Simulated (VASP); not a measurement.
**GaSb: energy against strain**

GaSb (zinc blende, F-43m, 27.682 Å³/atom and stress up to 0.12 GPa in the relaxed cell, cube axes along x, y and z) under an equal strain ε along x and y, with z held. LDA in VASP (plane waves, PAW), 480 eV, 10×10×10 Γ-centred mesh, Gaussian smearing 0.05 eV; ions are relaxed, or left where forces stay under 0.02 eV/Å, within the symmetry of each cell.

Here s stands for strain and y for E less E0.

| strain (%) | E less E0 (meV/atom) |
|---|---|
| -3.00 | ? |
| -1.50 | 6.02 |
| -1.00 | 2.83 |
| -0.50 | 0.83 |
| 0.00 | 0.00 |
| 0.50 | 0.27 |
| 1.00 | 1.57 |
| 1.50 | 3.86 |

Fit y of the 7 rows that show it with a parabola. Least squares gives y = 0.002 - 0.6829·s + 2.1952·s². Residuals (row less fit): 0.054, -0.050, -0.062, -0.002, 0.061, 0.056, -0.057; standard error 0.070 (degrees of freedom: 4). Twice the quadratic coefficient over the volume, 2 × 2.1952 meV × 10⁴ × 0.1602 / 27.682 Å³, is the elastic constants 2(C11 + C12) = 254 ± 4 GPa (± standard error of the fit, which holds the terms cut off).

Question: What does the fit predict for y at s = -3.00, and how far is the calculated value from it?

Answer: y = 0.002 - 0.6829 × (-3.0) + 2.1952 × (-3.0)² = 21.807 meV/atom. The calculation gives 23.32 meV/atom, 1.513 meV/atom above the prediction (6.5 % of the range of y in the table). The row lies outside the fitted rows, so this is an extrapolation. From the scatter of the fitted rows alone, a prediction at this place has a standard error of 0.266 meV/atom, so the miss is 5.7 times that.

A polynomial of degree 3 through the 12 other runs of the series gives 23.27 there, so most of the miss is curvature that the fit leaves out. This level leaves no gap over 0.05 eV at strain 0.50 %. Spin-orbit coupling is left out, which can shift these values for the heavy elements here. Rows are the converged runs of the series near zero and its far end; series whose fitted rows scatter by over a few per cent of the range, as at a crossing or softening among them, aren't shown in this form, nor equations of state whose B0' disagrees with the runs' pressures. Most that stay on the fit to the last digits aren't either.
